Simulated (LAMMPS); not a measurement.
Consider a symmetric tilt boundary about [001] in Ni (fcc), boundary plane (210) of one grain on (2-10) of the other (0 K).

Computed with classical force field (static), pair style eam, the elements' _u3.eam files (universal-3 set of Foiles, Baskes and Daw) (LAMMPS).

Starting crystal:

Ni is taken in the cubic space group Fm-3m (No. 225), the fcc (Cu type) structure, Pearson symbol cF4. Cell: a = b = c = 3.520 Å, α = β = γ = 90.00°. Ni on 4a has 12 Ni at 2.489 Å (cuboctahedral). (Neighbours: up to the widest gap in distance over summed covalent radii, below 1.35, at either atom.)

What does the simulation give for the largest excess energy of an atom, the disorientation (full cubic symmetry), the boundary energy (lowest found), the excess volume?

largest excess energy of an atom: 0.36 eV; disorientation (full cubic symmetry): 36.87 °; boundary energy (lowest found): 1.37 J/m²; excess volume: 0.41 Å.
